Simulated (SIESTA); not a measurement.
## Several settings converged on Ge (R-3m, 2 atoms in the cell)

```
CELL_PARAMETERS angstrom
      0.00000     2.84314     2.84314
      2.84314     0.00000     2.84314
      2.84314     2.84314     0.00000
ATOMIC_POSITIONS crystal
  Ge 0.00508 0.00508 0.00508
  Ge 0.25000 0.25000 0.25000
```

Base method: GGA PBE, numerical atomic orbitals DZP, PseudoDojo PBE standard norm-conserving potentials (rewritten from UPF to PSML) in SIESTA.

Base settings: XC.functional = GGA; XC.authors = PBE; potentials = PseudoDojo PBE standard; PAO.BasisSize = DZP; PAO.EnergyShift = 0.01 Ry; MeshCutoff = 350 Ry; kgrid.MonkhorstPack = 6 6 6; OccupationFunction = FD; ElectronicTemperature = 116.05 K; MaxSCFIterations = 150.

**Shifted k-point meshes**

Only quantities that move along the ladder and can be compared are tabulated.

```csv
kgrid.MonkhorstPack,free energy less the last step's (meV/atom),pressure (GPa),largest difference of a force vector from the last step's (eV/Å)
2 2 2 shifted by 0.5 0.5 0.5,111.58,3.65,0.827
4 4 4 shifted by 0.5 0.5 0.5,5.80,3.62,0.039
6 6 6 shifted by 0.5 0.5 0.5,1.67,3.71,0.047
8 8 8 shifted by 0.5 0.5 0.5,0.72,3.75,0.028
10 10 10 shifted by 0.5 0.5 0.5,0.36,3.76,0.015
12 12 12 shifted by 0.5 0.5 0.5,0.20,3.77,0.009
14 14 14 shifted by 0.5 0.5 0.5,0.12,3.77,0.006
18 18 18 shifted by 0.5 0.5 0.5,0.05,3.78,0.003
27 27 27 shifted by 0.5 0.5 0.5,0.00,3.78,0.000
```

Coarsest kgrid.MonkhorstPack that holds the free energy within 2 meV/atom of the last step, with all finer ones: 6 6 6 shifted by 0.5 0.5 0.5; the step before is off by 5.8 meV/atom.

Coarsest kgrid.MonkhorstPack that holds the pressure within 0.1 GPa of the last step, with all finer ones: 6 6 6 shifted by 0.5 0.5 0.5; the step before is off by 0.16 GPa.

**The k-point mesh at a smearing width of 0.3 eV**

In this ladder: ElectronicTemperature = 3481.36 K.

Only quantities that move along the ladder and can be compared are tabulated.

```tsv
kgrid.MonkhorstPack	free energy less the last step's (meV/atom)	pressure (GPa)	largest difference of a force vector from the last step's (eV/Å)
4 4 4	102.73	4.94	0.044
5 5 5	35.91	4.52	0.028
6 6 6	13.74	4.30	0.019
8 8 8	2.01	4.14	0.008
9 9 9	0.76	4.11	0.005
13 13 13	0.00	4.08	0.001
20 20 20	0.00	4.08	0.000
24 24 24	0.00	4.08	0.000
```

Coarsest kgrid.MonkhorstPack that holds the free energy within 1 meV/atom of the last step, with all finer ones: 9 9 9; the step before is off by 2.0 meV/atom.

Coarsest kgrid.MonkhorstPack that holds the pressure within 0.2 GPa of the last step, with all finer ones: 8 8 8; the step before is off by 0.22 GPa.

Coarsest kgrid.MonkhorstPack that holds the forces within 0.01 eV/Å of the last step, with all finer ones: 8 8 8; the step before is off by 0.019 eV/Å.

**The width of Methfessel-Paxton smearing**

In this ladder: kgrid.MonkhorstPack = 10 10 10; OccupationFunction = MP; OccupationMPOrder = 1.

Narrow widths need finer meshes than wide ones, so the last steps can hold mesh noise.

Only quantities that move along the ladder and can be compared are tabulated; pressure and forces are left out, as mesh noise rules them at narrow widths.

```tsv
ElectronicTemperature	free energy less the last step's (meV/atom)
11604.5 K	13.23
5802.26 K	0.49
3481.36 K	0.13
2320.9 K	0.08
1160.45 K	0.00
580.23 K	0.00
```

Widest ElectronicTemperature that holds the free energy within 2 meV/atom of the last step, with all finer ones: 5802.26 K; the step before is off by 13 meV/atom.

On the base run: the starting cell has typed, rounded lattice constants, without a prior relaxation at this level. Its lattice was rescaled by up to half a per cent. One atom was moved a little off its site on purpose. Values carry the incompleteness of an atom-centred basis. In the base run, with a pressure of about 4 GPa the cell is away from its equilibrium volume at this level.

Left out of this page: 2 runs of the series outside the window shown, repeating another row's setting, or not comparable.
